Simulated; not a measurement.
The parent structure is Ga$_{2}$O$_{3}$ (space group C2/m, No. 12).

```
Ga2O3
1.0
    6.13912    -1.52368     0.00000
    6.13912     1.52368     0.00000
   -1.37772     0.00000     5.64451
Ga O
4 6
Direct
  0.09046   0.09046   0.79527
  0.90954   0.90954   0.20473
  0.65876   0.65876   0.31444
  0.34124   0.34124   0.68556
  0.16524   0.16524   0.10946
  0.83476   0.83476   0.89054
  0.17323   0.17323   0.56278
  0.82677   0.82677   0.43722
  0.49625   0.49625   0.25596
  0.50375   0.50375   0.74404
```

Cartesian axes are those of the cell as printed.

The values are results of PBEsol, PAW, 420 eV (no SOC), earlier PAW set, not measurements.

For the base:

- Band gap = 2.22 eV

Modification: a pure shear with ε_xy = ε_yx = -0.0087; the atoms relax in the strained cell.

**Question.** What happens to the largest internal atomic displacement?

**Answer.** The largest internal atomic displacement comes out as 0.015 Å.

**Question.** What does the calculation give for the energy relative to the base after the change?

**Answer.** The energy increases by 0.9 meV/atom.

**Question.** What happens to the electron mass?

**Answer.** The electron mass amounts to 0.24 mₑ along y, 0.22 mₑ across (at Γ).

**Question.** How does this affect the band gap?

**Answer.** The band gap is still 2.22 eV.

Masses are band curvatures over ±0.01 Å⁻¹ around the edge. No phonon test of stability was made.
